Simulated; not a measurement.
**TiSi2: alloy series**

Take TiSi$_{2}$ (space group Fddd, No. 70; a = 4.8062 Å, b = 8.2647 Å, c = 8.5654 Å) as the base.

The other end (x = 1) is TiRu2 (space group Fddd, No. 70; a hypothetical phase, not in the database extracts checked): 14.66 Å³/atom, gap zero; this end may not be an ambient phase.

Ru replaces a fraction x of Si; each row is one arrangement (x, atoms in the cell, starting space group or random), fully relaxed.

All numbers come from plane-wave PAW DFT at the PBE level (unnamed code 420 eV), without spin-orbit coupling.

Candidates:
(a) x(Ru) = 0.875, 12 atoms, P1
(b) x(Ru) = 0.375, 12 atoms, P1
(c) x(Ru) = 0.5, 12 atoms, P1

Notes on the quantities. deviation of the volume from the linear: Vegard-type) interpolation.

Question: Order them by deviation of the volume from the linear, highest first.

Answer: (b) x(Ru) = 0.375, 12 atoms, P1 (+0.3 %), (c) x(Ru) = 0.5, 12 atoms, P1 (-0.3 %), (a) x(Ru) = 0.875, 12 atoms, P1 (-0.5 %)

Each cell is one ordered arrangement of few atoms, which overstates ordering effects compared with a random alloy. Stability against distortions was not tested. All final runs are without spin polarisation. A zero or small gap of TiRuSi can be the functional's error rather than a property of the material.
